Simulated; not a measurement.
System: NiAs-type CoSb. Method: PBE+SOC (plane waves, PAW).

Settings: plane-wave cutoff 520 eV, 18×18×12 k mesh (along the axes of the cell as run), Fermi–Dirac smearing 0.05 eV, PAW data made under PBE.

Shape and atoms are relaxed at each volume.

Pressure at four volumes; x = ln(V/16.942 Å³). One pressure is withheld.

```csv
V (Å³/atom),x,P (GPa)
16.264,-0.0408,5.97
16.942,0.0000,0.00
17.281,0.0198,-2.50
17.620,0.0392,?
```

Question: Pass a parabola P(x) through the three rows shown, estimate the bulk modulus and its pressure derivative near zero pressure, and predict the withheld pressure.

Answer: Slopes between the rows: (0.00 − (5.97))/(0.0000 − (-0.0408)) = -146.32 and (-2.50 − (0.00))/(0.0198 − (0.0000)) = -126.26 GPa. Their difference over the span 0.0606 is c = 20.06/0.0606 = 331.0 GPa, so P(x) = 5.97 + (-146.32)(x − (-0.0408)) + 331.0 (x − (-0.0408))(x − (0.0000)). At the middle row B = −dP/dx = −[-146.32 + 331.0 × 0.0408] = 132.8 GPa, and B′ = dB/dP = 2c/B = 5.0. At x = 0.0392 the parabola gives -4.70 GPa; the run gives -4.72 GPa. The Birch–Murnaghan fit to the energies at all volumes has B0 = 132 GPa and B′ = 4.9.

Note: the bulk modulus comes from volumes at which shape and atoms were relaxed.

The program is a first-principles code.
